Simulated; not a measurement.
Consider TaC in the rock salt structure (space group Fm-3m, No. 225; a = 4.476 Å).

Computed with an electronic-structure code, PBE, PAW, cutoff 420 eV, no spin-orbit coupling.

One change was made to it. Results:

The shortest interatomic distance decreases by 0.005 Å to 2.233 Å; the band gap remains zero.

Q: Which change produced these results?
(A) 9 GPa
(B) 22.5 GPa
(C) 2.1 GPa
(D) −2 GPa
(E) 30 GPa

A: C, 2.1 GPa. For comparison, the shortest interatomic distance in the other runs: 9 GPa gives 2.218 Å; 22.5 GPa gives 2.193 Å; 30 GPa gives 2.180 Å; −2 GPa gives 2.243 Å.

Relaxations can't break the symmetry they start with, and stability was not tested.
